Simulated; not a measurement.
**SiO2: response to strain**

Take SiO₂ in the rutile structure (space group P4_2/mnm, No. 136; a = 4.2361 Å, c = 2.6904 Å) as the base.

Strains are applied to the cell and any free atomic positions relax.

All numbers come from plane-wave PAW DFT at the PBE level (unnamed code 420 eV), without spin-orbit coupling.

Candidates:
(a) isotropic strain +0.60 %
(b) isotropic strain +2.40 %
(c) isotropic strain +1.80 %
(d) isotropic strain +3.00 %

Notes on the quantities. energy relative to the base: free energy F.

Order them by energy relative to the base, lowest first.

(a) isotropic strain +0.60 % (+2.2 meV/atom), (c) isotropic strain +1.80 % (+19 meV/atom), (b) isotropic strain +2.40 % (+33 meV/atom), (d) isotropic strain +3.00 % (+51 meV/atom)

No phonon test of stability was made.
